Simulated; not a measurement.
BeSe under a change: biaxial strain +0.42 %, plane normal [111], relaxed out of plane

Base system: BeSe in the zinc blende structure (space group F-43m, No. 216; a = 5.129 Å). Axes: x, y, z lie along the cube axes.

Perturbation: biaxial strain +0.42 %, plane normal [111], relaxed out of plane (Cartesian); in-plane vectors clamped, the third vector and the atoms free.

All numbers come from Kohn–Sham DFT with the PBEsol functional, run with PAW and 420 eV plane waves, without spin-orbit coupling. Γ-centred 11×11×11 mesh, Fermi–Dirac width 0.05 eV.

| quantity | base | changed | shift |
|---|---|---|---|
| volume per atom | 16.86 Å³ | 16.98 Å³ | +0.112 Å³ |
| space group | F-43m (No. 216) | R3m (No. 160) | – |
| shortest interatomic distance | 2.221 Å | 2.221 Å | 0.000 Å |
| energy relative to the base (free energy F) | 0 meV/atom | +0.4 meV/atom | +0.4 meV/atom |
| pressure (mean of the normal stresses, compression positive) | 0.00 GPa | -0.52 GPa | -0.52 GPa |
| band gap | 2.47 eV | 2.45 eV | -0.02 eV |
| gap character | indirect, Γ → X | indirect, Γ → F | – |
| electron mass | 0.84 mₑ along k, 0.26 mₑ across (at X) | 0.84 mₑ along k, 0.26 mₑ across (at F) | – |
| hole mass | – | 0.15 mₑ out of plane, 1.1 mₑ in plane (at Γ) | – |
| valence-band top at Γ (three highest levels, from the VBM) | 0.00, 0.00, 0.00 eV | 0.00, -0.05, -0.05 eV | – |
| out-of-plane strain | – | -0.17 % | – |
| mean in-plane stress (compression positive) | – | -0.8 GPa | – |

Final structure (turned so that z lies along the plane normal):

```
CELL_PARAMETERS angstrom
      3.64192     0.00000     0.00000
      1.82096     3.15399     0.00000
      1.82096    -1.05133     2.95604
ATOMIC_POSITIONS crystal
  Be 0.00046 0.99977 0.99930
  Se 0.49954 0.25023 0.75070
```

Masses are band curvatures over ±0.01 Å⁻¹ around the edge. Along k means along the line from Γ to the band edge. Stability against distortions was not tested. k-point labels follow each cell's own Brillouin zone: the F point here is an X point of the cubic cell.
